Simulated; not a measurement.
Results of r²SCAN (plane waves, PAW) for 1T (CdI2-type) VBr₂.

Run with plane-wave cutoff 560 eV, 12×12×6 k mesh (along the axes of the cell as run), Fermi–Dirac smearing 0.01 eV, spin-polarised start, scalar-relativistic PAW data made under PBE.

The cell is scaled about its equilibrium volume:

Shape and atoms are relaxed at each volume.

```
V (Å³/atom)  P (GPa)  direct gap at Γ (eV)  smallest gap on the k mesh (eV)  c (Å)
-----------  -------  --------------------  -------------------------------  -----
26.019          0.59                 2.858                            2.154  6.219
26.561          0.25                 2.858                            2.163  6.318
27.103          0.00                 2.859                            2.173  6.421
27.645         -0.16                 2.860                            2.183  6.533
28.188         -0.27                 2.862                            2.194  6.649
```

The fundamental gap (2.15 eV at the equilibrium volume, with added k points) lies elsewhere than Γ–Γ.

Note: the magnetic order is ferromagnetic (one V atom per cell), which was assumed, not searched for or taken from measurement, whereas real VBr₂ orders antiferromagnetically at low temperature; the cell comes from a level without a dispersion term, which matters for the spacing of layers, chains or molecules; the relaxation could not lower the start's symmetry, so the cell can be a saddle point above a distorted one; the cell has widely spaced layers and the level no dispersion term, so their spacing and the moduli can rest on weak binding.

Spin–orbit coupling is not included.
